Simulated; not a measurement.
**SbSI (within 0.1 Å of Pnma, No. 62, 12 atoms in the cell; start mp-973217): band gap by level of theory**

No measured value is used here.

```json
[
 {"level (code)": "dielectric-dependent PBEsol hybrid", "value (eV)": "1.90"},
 {"level (code)": "HSE06", "value (eV)": "2.03"},
 {"level (code)": "PBE0", "value (eV)": "2.67"}
]
```

Computed values are for a static lattice. Levels without +SOC have no spin–orbit coupling; where heavier elements are present it shifts gaps, mostly down, and can invert bands.  The dielectric-dependent PBEsol hybrid took an exact-exchange fraction of 0.110 (1/ε∞ as computed). Values are at the PBEsol cell. The program's density-functional and Hartree–Fock values are scalar-relativistic unless marked +SOC, with PAW data made under PBE.

The start is a Materials Project structure. Its cell (9.42 × 4.05 × 10.15 Å at PBEsol) packs the Sb–S ribbons differently from the well-known Pnma phase of SbSI and is looser, so these gaps belong to a hypothetical polymorph and shouldn't be set against measurements on that phase. They are read on the 4 × 6 × 2 k-mesh.

The program is a first-principles code.
